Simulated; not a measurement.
Response to strain in Lu

The parent structure is Lu in the hcp (Mg type) structure (space group P6_3/mmc, No. 194; a = 3.443 Å, c = 5.367 Å; relaxed with 0.1 eV smearing). Axes: x lies along a and z along c of the hexagonal cell.

Strains are applied to the cell and any free atomic positions relax; under biaxial strain the out-of-plane vector relaxes too.

Method: Kohn–Sham DFT with the PBEsol functional, run with PAW and 420 eV plane waves, scalar-relativistic without spin-orbit coupling.

| biaxial strain, plane normal [001], relaxed out of plane (%) | out-of-plane strain (%) |
|---|---|
| 0 | 0.00 |
| 0.5 | -0.23 |
| 1 | ? |
| 1.5 | -0.68 |
| 2 | -0.89 |
| 2.5 | -1.10 |
| 3 | -1.31 |

**Question.** Fit ε⊥ = −νε + γε² (strains in %) to the rows shown and predict the withheld row.

**Answer.** Least squares on the printed values gives ν = 0.47 (the biaxial Poisson response) and γ = 0.010 (largest residual 0.00 %); this predicts -0.46 %, and the run gives -0.46 %, in agreement.

No phonon test of stability was made.
